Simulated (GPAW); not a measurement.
Worked example: self-consistent single point of SnSe (Cmcm, 4 atoms in the cell) in GPAW.

Level of theory: PBEsol, GPAW PAW datasets PBEsol (made by gpaw-setup) (plane waves; GPAW).

```
CELL_PARAMETERS angstrom
      2.15500    -5.85250     0.00000
      2.15500     5.85250     0.00000
      0.00000     0.00000     4.31800
ATOMIC_POSITIONS crystal
  Sn 0.88000 0.12000 0.25000
  Sn 0.12000 0.88000 0.75000
  Se 0.64400 0.35600 0.25000
  Se 0.35600 0.64400 0.75000
```

Reference input (self-consistent single point, DFT PBEsol, LCAO dzp, GPAW PAW datasets PBEsol (made by gpaw-setup)): mode = lcao; h = 0.18 Å; basis = dzp; xc = PBEsol; kpts = 4 4 4; mesh shift (steps) = 0.5 0.5 0.5; occupations.name = fermi-dirac; occupations.width = 0.1 eV; convergence.density = 1e-05 e/electron; convergence.energy = 1e-05 eV/electron; symmetry.symmorphic = false; symmetry.tolerance = 0.0005. This run's input differs from it in these lines:

```diff
@@ -1,2 +1,3 @@
 from ase import Atoms
+from ase.units import GPa
 from gpaw import GPAW
@@ -13,5 +14,3 @@
 
-calc = GPAW(mode='lcao',
-            h=0.18,
-            basis='dzp',
+calc = GPAW(mode={'name': 'pw', 'ecut': 550},
             xc='PBEsol',
@@ -19,3 +18,4 @@
             occupations={'name': 'fermi-dirac', 'width': 0.1},
-            convergence={'density': 1e-05, 'energy': 1e-05},
+            nbands=-4,
+            convergence={'density': 1e-05, 'energy': 1e-05, 'bands': -2},
             symmetry={'symmorphic': False, 'tolerance': 0.0005},
@@ -30,2 +30,4 @@
 print(forces.round(5))
+stress = atoms.get_stress()
+print('Stress (GPa, Voigt):', (stress / GPa).round(4))
```

Output, abridged:

```
     iter     time        total  log10-change:
                         energy   eigst   dens
iter:   1 --:--:--   -18.561785   +0.15
iter:   2 --:--:--   -18.498281   -1.03  -1.31
iter:   3 --:--:--   -18.252303   -1.63  -1.36
iter:   4 --:--:--   -18.252227   -1.99  -1.64
iter:   5 --:--:--   -18.224973   -2.57  -1.79
iter:   6 --:--:--   -18.225141   -3.35  -2.35
iter:   7 --:--:--   -18.224609   -3.04  -2.48
iter:   8 --:--:--   -18.223675   -3.91  -2.58
iter:   9 --:--:--   -18.223237   -4.73  -2.89
iter:  10 --:--:--   -18.223217   -5.34  -3.13
iter:  11 --:--:--   -18.223243c  -5.55  -3.63
iter:  12 --:--:--   -18.223221c  -6.22  -3.59
iter:  13 --:--:--   -18.223220c  -6.86  -3.72
iter:  14 --:--:--   -18.223219c  -7.08  -3.71
iter:  15 --:--:--   -18.223227c  -6.62  -3.75
iter:  16 --:--:--   -18.223220c  -6.29  -3.90
iter:  17 --:--:--   -18.223219c  -7.10  -4.08
iter:  18 --:--:--   -18.223221c  -7.18  -4.30
iter:  19 --:--:--   -18.223220c  -7.27  -4.72
iter:  20 --:--:--   -18.223221c  -7.76c -4.51
iter:  21 --:--:--   -18.223221c  -8.74c -5.04c
Converged after 21 iterations.

Dipole moment: (0.000000, 0.000000, 0.000000) |e|*Ang

Energy contributions relative to reference atoms: (reference = -467988.469901)

Kinetic:        +15.231493
Potential:      -17.259988
External:        +0.000000
XC:             -16.118126
Entropy (-ST):   -0.004766
Local:           -0.074218
SIC:             +0.000000
--------------------------
Free energy:    -18.225604
Extrapolated:   -18.223221

Showing only first 2 kpts
 Kpt  Band  Eigenvalues  Occupancy
  0    18      4.07070    2.00000
  0    19      4.90073    1.99955
  0    20      8.55826    0.00000
  0    21      8.88041    0.00000

  1    18      4.55580    1.99999
  1    19      5.18785    1.99210
  1    20      6.62888    0.00028
  1    21      7.17818    0.00000

Fermi level: 5.74090

Gap: 0.746 eV
Transition (v -> c):
   [... lines left out ...]
Direct gap: 0.750 eV
   [... lines left out ...]
Energy (eV): -18.223221

Forces in eV/Ang:
  0 Sn    0.00000    0.30962    0.00000
  1 Sn    0.00000   -0.30962    0.00000
  2 Se    0.00000   -0.09514   -0.00000
  3 Se    0.00000    0.09514    0.00000

Stress tensor:
     0.024062     0.000000     0.000000
     0.000000     0.018809     0.000000
     0.000000     0.000000     0.024815
Stress (GPa, Voigt): [3.8551 3.0136 3.9757 0.     0.     0.    ]
```

The run converged in 21 iterations. GPAW prints stress with tension positive. Against the reference run the free energy drops by 298 meV/atom, the largest force goes from 0.195 to 0.310 eV/Å and the gap on the mesh hardly changes (0.744 to 0.746 eV).

The starting cell is that of the high-temperature phase of SnSe, measured at 825 K, without a prior relaxation at this level. With a pressure of about -4 GPa the cell is larger than its static equilibrium at this level; the measured cell includes thermal expansion, which the calculation leaves out.

Cost on one core of a shared machine: roughly 40 s.
